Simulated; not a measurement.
AlSb under load (space group I-4m2): band-edge transport data

Input:

```
CELL_PARAMETERS angstrom
      0.00000     3.07312     3.13846
      3.07312     0.00000     3.13846
      3.07312     3.07312     0.00000
ATOMIC_POSITIONS crystal
  Al 0.00000 0.00000 0.00000
  Sb 0.75000 0.75000 0.75000
```

These are r2SCAN with spin-orbit coupling, rigid bands (plane waves, PAW) values and carry that method's errors. Condition of this run: uniaxial stress zz = -1 GPa (compression positive) (the target of the relaxation). Geometry: cell and atoms relaxed with r2SCAN, then loaded as said.

```
Property                                                                                                                                                           Value
---------------------------------------------------------------------------------------------------------------------------------------  -------------------------------
band gap                                                                                                                                                         1.22 eV
electron conductivity mass (300 K, dilute)                                                                                               0.43 (x), 0.43 (y), 0.25 (z) mₑ
hole conductivity mass (300 K, dilute)                                                                                                   0.35 (x), 0.35 (y), 0.45 (z) mₑ
effective density of states N_c (300 K)                                                                                                                      2.6e19 cm⁻³
effective density of states N_v (300 K)                                                                                                                      4.9e18 cm⁻³
density-of-states mass, electrons                                                                                                                                1.03 mₑ
density-of-states mass, holes                                                                                                                                    0.34 mₑ
Seebeck coefficient, n-type 1e19 cm⁻³, 300 K                                                                                                                   -295 μV/K
Seebeck coefficient, p-type 1e19 cm⁻³, 300 K                                                                                                                    219 μV/K
best p-type power factor at 300 K for τ = 10 fs (best axis; densities from 1e16 to 1e21 cm⁻³ tried, whether or not they can be reached)      5.5 μW/(cm·K²) at 1e20 cm⁻³
```

Rigid bands; masses and Seebeck coefficients take one relaxation time τ for all states and one kind of carrier; polarons and phonon drag are left out.
